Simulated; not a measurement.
Input:

```
CELL_PARAMETERS angstrom
      7.94915     0.00000     0.00000
      3.97457     6.88416     0.00000
      3.97457    -2.29472     3.39864
ATOMIC_POSITIONS crystal
  Cs 0.00000 0.00000 0.00000
  Pb 0.00000 0.50000 0.50000
  Cl 0.50000 0.00000 0.00000
  Cl 0.00000 0.50000 0.00000
  Cl 0.50000 0.50000 0.00000
```

No spin polarisation.

The values are results of PBE, scalar-relativistic without spin-orbit coupling, not measurements. Settings: 6×6×6 k-points, 0.05 eV Fermi–Dirac smearing.

What band gap does the calculation give?

2.10 eV.

Estimate the pressure (mean of the normal stresses, compression positive).

0.31 GPa.

What gap character does the calculation give?

Direct at T.

Spin-orbit coupling, missing from the scalar runs, can matter with Pb. The cells carry an imposed strain or load. Stability against distortions was not tested. The cell was made from CsPbCl3 in the cubic perovskite structure (space group Pm-3m, No. 221) by this change: biaxial strain −2.00 %, plane normal [111], relaxed out of plane. Many cubic perovskites are stable only at high temperature; tilts and polar distortions were not tested. This is not the structure that CsPbCl3 has at room temperature and ambient pressure.
